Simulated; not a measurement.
Structure of amorphous Si$_{24}$O$_{48}$Ru (periodic cell): The frame is taken from the quench, at a set temperature of 300 K (mean kinetic temperature of the stretch 329 K), run with the CHGNet potential and a short-range wall. O atoms were pushed apart under 1.9 Å during the dynamics, to hinder bonds among them. The volume is set by the preparation, not predicted. It is a model cell: composition and starting density were chosen by hand, and all elements were melted together. The stretch lasted under a few ps.

```xyz
73
Lattice="10.3204 0.0000 0.0000 0.0000 10.3204 0.0000 0.0000 0.0000 10.3204" Properties=species:S:1:pos:R:3 pbc="T T T"
Si     2.5313     6.2623    10.0589
Si     9.8723     2.7469     5.6834
Si     7.0087     0.7733    10.0677
Si    10.1084     8.5918     3.1018
Si    10.3147     4.7537    10.2352
Si     3.4912     5.8470     5.8510
Si     1.8201    10.1962     1.5249
Si     4.5429     0.5198     1.6828
Si     9.6638     3.4762     8.2164
Si     5.9478     8.5437     9.3383
Si     5.1137     5.9441     8.3747
Si     8.4279     6.2411     1.9917
Si     4.3527     8.4129     6.8652
Si     1.7136     7.3073     7.4530
Si     9.5193     7.8252     5.8494
Si     9.9261     1.6964     0.6756
Si     5.5981     9.5072     4.1232
Si     8.3826     0.0653     4.8513
Si     8.1309     5.2965     5.0373
Si     5.4848     3.6748     5.2382
Si     1.2349     2.3685     3.0726
Si     6.4682     3.0123     7.9229
Si     5.5468     7.3146     1.8902
Si     3.9584     3.4336     2.5130
O      0.2320     2.5704     7.1891
O      4.1766     4.3991     5.9205
O      8.2969     6.7618     5.7692
O      3.8086     5.6138     9.2085
O      8.8509     1.5000     5.3308
O      6.8438     6.3431     1.5225
O      3.5154     6.6851     4.5332
O      6.6088     4.8419     5.2915
O      1.9698     0.9727     2.7920
O      9.1545     5.2751     0.9161
O      0.7754     0.5735     0.3813
O      5.3662     8.3046     0.5258
O     10.1328     2.4077     2.0867
O      9.2697     9.9793     3.5250
O     10.0240     5.0478     8.5999
O      6.0010     4.5754     8.1593
O      6.1409     8.2582     3.1851
O      6.2887     1.7821     9.0020
O      8.3824     1.2565     0.4190
O      1.6912     7.2963     9.0763
O      0.6910     2.5053     4.5470
O      2.7088     8.4127     6.8017
O      0.1697     7.4290     7.0367
O      4.4633    10.3106     3.2651
O     10.0726     3.0150     9.8746
O      7.1427     9.6594     9.1993
O      8.6464     9.1957     5.8981
O      1.0478     8.8822     2.1110
O      2.2034     5.8612     6.8722
O      4.2820     2.1062     1.5945
O      4.2095     4.7800     1.7021
O      5.0251     9.1197     5.6347
O      2.3385     3.5507     2.8460
O      1.5101     5.0737     0.2512
O      9.1835     4.2234     5.7280
O      6.0194     0.3984     0.9844
O      8.3622     5.5018     3.4451
O      0.1306     7.8481     4.4487
O      6.2893     7.0900     8.6813
O      4.8594     3.1546     3.8346
O      9.1406     7.6343     2.0886
O      2.8696     7.2175     0.9945
O      3.3074     9.9885     0.9477
O      5.9240     2.5596     6.3825
O      6.8826     0.0891     4.4203
O      4.7362     9.0820     8.3175
O      4.6252     6.7169     6.8448
O      8.1412     3.0881     8.0593
Ru     3.7005     6.4235     2.6330
```

Calculation: PBE, scalar-relativistic without spin-orbit coupling (plane waves to 420 eV, PAW). Sampling: the zone centre alone; Fermi-Dirac width 0.01 eV; collinear spin, started from moments on atoms; no Hubbard U, moments started parallel, and no other order was tried (at the end a net moment of 0.0 μB, with unpaired spins of both signs, a broken-symmetry state; no other order was tried). One k-point is coarse where levels lie close to the Fermi energy, as here: forces can move by some tenths of an eV/Å on a denser mesh.

### Question
What static pressure (without the ions' kinetic part) does the frame have on this sampling and cutoff?

### Answer
1.80 GPa

### Question
Give the DFT forces beside those of the CHGNet potential, and the mean absolute difference of the components.

### Answer

```
atom     Fx     Fy     Fz  Fx CHGNet  Fy CHGNet  Fz CHGNet
----  -----  -----  -----  ---------  ---------  ---------
Si1    0.54   2.04   1.90      -0.14       1.24       0.71
Si2    0.34  -1.92  -1.49       0.21      -1.67      -1.13
Si3   -1.32  -1.51  -0.41      -1.04      -1.40      -0.41
Si4   -1.72   0.95  -2.60      -1.57       1.05      -2.31
Si5   -0.72   0.82  -0.08      -0.90       0.59      -0.32
Si6   -0.30  -0.70  -0.33      -0.38      -1.00       0.63
Si7   -1.01   0.34   0.50      -0.98       0.43       0.38
Si8   -0.03  -0.18   0.39       0.12      -0.33       0.13
Si9    0.04   0.08   0.22      -0.02      -0.18       0.13
Si10  -0.75   0.32   0.81      -0.45       0.54       0.26
Si11   2.69  -0.33  -0.50       2.66      -0.22      -0.65
Si12  -3.12  -0.76   0.46      -2.13      -1.04       0.46
Si13  -1.06   1.28   0.92      -1.04       1.06       1.19
Si14  -0.71  -0.31   0.65      -0.80      -0.13       0.56
Si15  -0.60   0.14  -1.39      -0.53       0.17      -1.24
Si16  -0.10  -0.94  -0.80      -0.19      -0.57      -1.02
Si17  -0.36  -1.75  -0.96      -0.50      -0.73      -0.33
Si18   1.61  -0.74  -1.10       1.82      -0.50      -0.80
Si19   0.10   1.34  -0.67       0.31       1.01      -0.30
Si20  -1.48   0.18   0.44      -0.87      -0.12       0.71
Si21  -0.30   0.72  -1.12      -0.68       0.67      -0.98
Si22   0.77  -0.26  -0.55       0.92      -0.40      -0.63
Si23  -0.03   0.15   0.99       0.86       0.83      -0.32
Si24  -0.26   0.52  -1.42      -0.43      -0.82      -0.64
O25   -0.31   0.67  -0.13      -0.25       0.65      -0.14
O26   -0.66  -0.14   0.29      -0.63       0.04       0.16
O27    0.10  -1.53  -0.20       0.06      -1.49      -0.24
O28   -0.26   0.16   0.17      -0.53       0.19       0.64
O29    0.19   1.97   1.22       0.19       1.79       1.16
O30    1.37   0.09  -0.23       0.53       0.10      -0.07
O31   -0.35   0.24   1.39      -0.14       0.44      -0.91
O32    0.23  -0.38  -0.52       0.07      -0.23      -0.56
O33   -0.47  -1.20  -0.72      -0.42      -1.14      -0.73
O34    1.28  -1.05  -1.13       1.01      -0.79      -0.79
O35   -0.33   0.43   0.42      -0.15       0.26       0.50
O36    0.87  -0.31  -0.64       0.60      -0.49       0.06
O37    1.33   0.70   1.07       1.32       0.55       1.10
O38    0.94  -0.71  -0.90       0.88      -0.80      -0.97
O39   -0.31  -1.14   0.54      -0.28      -1.26       0.65
O40   -0.58  -0.41   0.33      -0.68      -0.12       0.40
O41    0.08   0.87   0.52      -0.59      -0.20       0.02
O42   -0.65   1.09  -0.23      -0.73       1.06      -0.08
O43    1.19   0.18  -0.07       1.04       0.12      -0.05
O44    0.27  -0.41  -0.65       0.54      -0.41      -0.12
O45   -0.45   0.76   1.82      -0.30       0.66       1.55
O46    0.15   0.63  -0.07       0.29       0.55      -0.20
O47   -0.32   0.95   0.24      -0.17       0.80       0.21
O48    0.79   0.28  -0.36       0.82       0.12      -0.29
O49    0.49   0.44   0.17       0.41       0.46       0.33
O50    0.25   0.34   0.81       0.23       0.18       0.77
O51    0.69   0.08   1.42       0.62       0.04       1.34
O52    0.15   0.63   0.38       0.10       0.55       0.33
O53    0.25  -0.53  -0.85       0.42      -0.48      -0.87
O54   -0.54   0.70  -0.02      -0.55       0.99       0.04
O55    0.77  -0.95  -1.27       0.71       0.43      -0.51
O56    0.40   0.30  -1.13       0.40       0.14      -1.18
O57   -0.94  -0.85   0.35      -0.43      -0.46       0.13
O58   -0.16  -0.77  -0.11       0.38      -0.34       0.15
O59    0.10  -0.14  -0.48      -0.11       0.11      -0.67
O60   -0.15   0.43   0.10      -0.29       0.30       0.28
O61    0.75  -0.79   0.56       0.57      -0.63       0.31
O62    0.08  -1.04   2.02       0.09      -1.02       1.88
O63   -0.47  -1.29   0.21      -0.52      -1.35       0.24
O64    1.44  -0.26   1.22       1.04       0.03       0.55
O65    1.55   2.11   0.98       1.32       2.01       0.90
O66    0.09  -1.63  -1.21       0.58      -1.08       0.03
O67    0.29   0.80  -0.06       0.33       0.71      -0.09
O68    0.63   0.16   1.04       0.60       0.14       1.04
O69   -1.31   1.15   0.00      -1.66       0.83      -0.27
O70    0.10  -0.66  -0.63       0.06      -0.50      -0.54
O71    0.96  -0.19   1.35       0.76      -0.19       0.81
O72   -1.15   0.14  -0.53      -1.03       0.22      -0.55
Ru73  -0.59   0.62  -0.34      -0.78      -0.02       0.19
```
(forces in eV/Å)
Mean absolute difference 0.242 eV/Å against an r.m.s. DFT component of 0.88 eV/Å.
